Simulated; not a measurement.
Seebeck coefficient (μV/K, mean over directions) of p-type AlN (P6_3mc) against carrier density, PBE with spin-orbit coupling, rigid bands. Computed gap 4.17 eV; densities at which minority carriers matter at this gap, or further valleys turn the trend, are left out. Conductivity mass 1.02 mₑ (harmonic mean over directions), N_v = 6.0e19 cm⁻³ at 300 K.

| hole density | 300 K | 500 K |
|---|---|---|
| 1e16 cm⁻³ | 969 | 1051 |
| 1e17 cm⁻³ | 770 | ___ |
| 1e18 cm⁻³ | 572 | 654 |
| 3e18 cm⁻³ | ___ | 559 |
| 1e19 cm⁻³ | 375 | ___ |
| 3e19 cm⁻³ | 283 | 363 |
| 1e20 cm⁻³ | 189 | 265 |
| 3e20 cm⁻³ | 117 | 186 |
| 1e21 cm⁻³ | 71 | 127 |

Q: Fill in the missing entries.

A: 
- 1e17 cm⁻³, 500 K: 852
- 3e18 cm⁻³, 300 K: 478
- 1e19 cm⁻³, 500 K: 456

Rigid bands with a gap fixed in temperature, one relaxation time for all states, no polarons or phonon drag, and whether or not such doping can be reached. Geometry: cell and atoms relaxed with PBEsol.
